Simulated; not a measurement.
# MgS: element substitutions

Take MgS in the rock salt structure (space group Fm-3m, No. 225) as the base.

```cif
data_MgS
_chemical_formula_sum 'S1 Mg1'
_space_group_name_H-M_alt 'P 1'
_space_group_IT_number 1
_cell_length_a 3.69795
_cell_length_b 3.69795
_cell_length_c 3.69795
_cell_angle_alpha 60.000
_cell_angle_beta 60.000
_cell_angle_gamma 60.000
loop_
_space_group_symop_operation_xyz
  'x, y, z'
loop_
_atom_site_label
_atom_site_type_symbol
_atom_site_fract_x
_atom_site_fract_y
_atom_site_fract_z
_atom_site_occupancy
S1 S 0.00000 0.00000 0.00000 1
Mg1 Mg 0.50000 0.50000 0.50000 1
```

Each row replaces one element on all its sites; cell and atoms are relaxed.

Levels (PAW): PBE (420 eV, spin-orbit coupling left out); PBEsol (420 eV, no SOC).

The base cell above is that of PBE; each level relaxes its own structures.

```csv
case,"band gap, PBE","band gap, PBEsol"
Mg → Ca,2.38 eV,2.16 eV
S → C,zero,?
S → O,4.46 eV,?
```

Problem. What belongs in the blanks?

Solution. 
- S → C, band gap, PBEsol: zero
- S → O, band gap, PBEsol: 4.62 eV

The two levels differ by at most about 0.22 eV. They put the cases in the same order.

No phonon test of stability was made. As relaxed here, MgC is a hypothetical phase, not in the database extracts checked. All final runs are without spin polarisation.
